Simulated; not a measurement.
Lattice thermal conductivity (direction average) of AlSb in the zinc blende structure from the phonon Boltzmann equation with three-phonon and isotope scattering, DFT at the LDA level; third-order constants from a 54-atom supercell out to 5.6 Å, harmonic mesh 6×6×6, k mesh 6×6×6, scattering mesh 15×15×15. Dynamical quadrupoles are not included in the interpolation of the phonons between the solved wave vectors. Spin-orbit coupling is not included. Unless called populations, κ holds the coherence term between modes besides the Boltzmann populations.

| T (K) | κ (W/m/K) |
|---|---|
| 200 | 121 |
| 250 | 105 |
| 300 | 93.8 |
| 400 | 77.5 |
| 500 | 66.4 |
| 600 | 58.2 |
| 800 | ? |

Q: Fit a power law y = A x^b to κ (y) against T (x) over the rows shown, predict the withheld row, and say how far to trust it.

A: With u = ln x and v = ln y, the means are 5.854 and 4.433, Σ(u−ū)(v−v̄) = -0.5887 and Σ(u−ū)² = 0.8856, so the slope is -0.665 and the intercept 8.325. The largest residual of the fit is 0.89. At x = 800 it predicts 48.5; the computed value is 46.9, so the extrapolation misses by +1.6 (+3.4 %). The form of the fit is imposed, not derived, and one withheld row is a single test of it.

Computed at 300 K against measurement: lattice thermal conductivity 93.8 computed, 56 measured W/(m K) (+68 %; Cormac Toher, Corey Oses, Jose J. Plata et al., Physical Review Materials (2017), arXiv:1611.05714).  

The result is for a perfect infinite crystal and omits four-phonon processes.

No phase change or melting is allowed for: the numbers belong to this structure as given.

The PAW data sets were generated under PBE and serve the other functionals too.
